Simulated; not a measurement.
**A computed series for HfO2: response to strain**

Consider HfO2 (space group P4_2/nmc, No. 137).

```yaml
crystal:
  lattice:
    - [3.60482, 0.00000, 0.00000]
    - [0.00000, 3.60482, 0.00000]
    - [0.00000, 0.00000, 5.26502]
  atoms:
    - { symbol: Hf, position: [0.00000, 0.00000, 0.00000] }
    - { symbol: Hf, position: [0.50000, 0.50000, 0.50000] }
    - { symbol: O, position: [0.00000, 0.50000, 0.19324] }
    - { symbol: O, position: [0.00000, 0.50000, 0.69324] }
    - { symbol: O, position: [0.50000, 0.00000, 0.30676] }
    - { symbol: O, position: [0.50000, 0.00000, 0.80676] }
```

Cartesian axes are those of the cell as printed.

Strains are applied to the cell and any free atomic positions relax; under biaxial strain the out-of-plane vector relaxes too.

Method: PBE (PAW, scalar-relativistic without spin-orbit coupling), earlier PAW set.

Candidates:
(a) uniaxial strain ε_xx = +5.25 %
(b) isotropic strain +1.49 %
(c) biaxial strain −0.14 %, plane normal [001], relaxed out of plane

For the base:

```
Item        Value
--------  -------
Band gap  4.67 eV
```

Task: Order them by band gap, highest first.

Result: (c) biaxial strain −0.14 %, plane normal [001], relaxed out of plane (4.67 eV), (b) isotropic strain +1.49 % (4.57 eV), (a) uniaxial strain ε_xx = +5.25 % (4.28 eV)

Spin-orbit coupling, missing from the scalar runs, can matter with Hf. Whether these cells are dynamically stable was not tested. This is not the structure that HfO2 has at room temperature and ambient pressure.
